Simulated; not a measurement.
## GaAs, thickness series

Consider GaAs in the zinc blende structure (space group F-43m, No. 216; a = 5.667 Å). Axes: x, y, z lie along the cube axes.

Free-standing slabs (2 atom(s) a layer) normal to [110] with 15 Å of vacuum; in-plane cell held at bulk.

The values are results of r2SCAN/PAW, no spin-orbit coupling, not measurements.

```csv
change,smallest direct gap,gap character,band gap
base,0.96 eV,–,0.96 eV
1 layer,–,–,zero
2 layers,2.11 eV,"indirect, Γ → Γ–Z (67 % along)",1.90 eV
3 layers,1.15 eV,"indirect, Γ → X",[?]
4 layers,[?],"indirect, Γ → Γ–X (83 % along)",1.31 eV
5 layers,1.45 eV,"indirect, Γ → X",1.06 eV
6 layers,1.43 eV,"indirect, Γ → X",1.23 eV
7 layers,1.35 eV,"indirect, Γ → X",1.07 eV
```

Some entries are withheld; estimate them.


- 3 layers, band gap: 0.52 eV
- 4 layers, smallest direct gap: 1.67 eV

Whether these cells are dynamically stable was not tested. All final runs are without spin polarisation. A zero or small gap of GaAs can be the functional's error rather than a property of the material. Labels are those of the standard path for the cell's own space group.
